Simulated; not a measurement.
The parent structure is MgI₂ in the CdI2 type structure (space group P-3m1, No. 164; a = 4.124 Å, c = 6.831 Å; layered, stacked along the Cartesian z axis). Axes: x lies along a and z along c of the hexagonal cell.

Method: PBE-D3(BJ), PAW, cutoff 420 eV, no SOC.

One thing is altered: the cell is compressed by 2.50 % along z with no lateral relaxation, atoms relaxed at fixed cell.

**Question.** Predict the stress tensor and what it implies for the stiffness.

**Answer.** Stress of the strained cell less that of the base (GPa, compression positive):
```
   0.20    0.00    0.00
   0.00    0.20    0.00
   0.00    0.00    0.66
```

Then −Δσ_ii/ε with ε = -0.0250 gives secant stiffness values (nonlinear terms included at this strain): C33 ≈ 27 GPa.

Stability against distortions was not tested.
